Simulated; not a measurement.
wurtzite GaN, (0001) cell, strained to ZnO (held in plane at the lattice of ZnO): strain +1.91 and +1.91 % in plane, -0.85 % along the normal after relaxing.

```yaml
crystal:
  lattice:
    - [3.27948, 0.00000, 0.00000]
    - [-1.63974, 2.84012, 0.00000]
    - [0.00000, 0.00000, 5.19896]
  atoms:
    - { symbol: Ga, position: [0.33333, 0.66667, 0.99760] }
    - { symbol: N, position: [0.33333, 0.66667, 0.37840] }
    - { symbol: Ga, position: [0.66667, 0.33333, 0.49760] }
    - { symbol: N, position: [0.66667, 0.33333, 0.87840] }
```

Values marked by level come from PBE (plane waves to 420 eV, PAW); HSE06 (plane waves to 420 eV, PAW). Geometries and values that name no level are of the first. Spin–orbit coupling is left out; PBE gaps are too small against experiment. Its k-point mesh 12×12×6, Fermi–Dirac width 0.01 eV. HSE06 ran on meshes of its own (9×9×4); its edges and gaps are taken over the mesh and over extra points off it, mostly where PBE has its edges.

All levels ran on one geometry.

```csv
level,mesh,gap (eV),valence edge over the mean potential (eV),conduction edge (eV)
PBE,12×12×6,1.49,3.91,5.39
HSE06,9×9×4,?,?,?
```

**Question.** Complete the blanks.

**Answer.** 
- HSE06, gap (eV): 2.69
- HSE06, valence edge over the mean potential (eV): 3.11
- HSE06, conduction edge (eV): 5.79
